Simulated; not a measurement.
## Response to strain in W

Start from W in the bcc (W type) structure (space group Im-3m, No. 229; relaxed with 0.1 eV smearing).

```yaml
crystal:
  lattice:
    - [-1.56765, 1.56765, 1.56765]
    - [1.56765, -1.56765, 1.56765]
    - [1.56765, 1.56765, -1.56765]
  atoms:
    - { symbol: W, position: [0.00000, 0.00000, 0.00000] }
```

Cartesian axes are those of the cell as printed.

Strains are applied to the cell and any free atomic positions relax.

Method: LDA/PAW, no spin-orbit coupling.

Candidates:
(a) tensor shear ε_xy = +0.29 %
(b) tensor shear ε_xy = +0.57 %
(c) tensor shear ε_xy = +1.43 %

Notes on the quantities. energy relative to the base: free energy F.

Question: By how much does each strain raise the energy relative to the base, and how does the rise scale with strain?

Answer: (a) tensor shear ε_xy = +0.29 % (+0.2 meV/atom), (b) tensor shear ε_xy = +0.57 % (+0.9 meV/atom), (c) tensor shear ε_xy = +1.43 % (+5.9 meV/atom). The rise goes roughly as the square of the strain, as expected for small elastic strains about a relaxed cell.

Stability against distortions was not tested. All final runs are without spin polarisation.
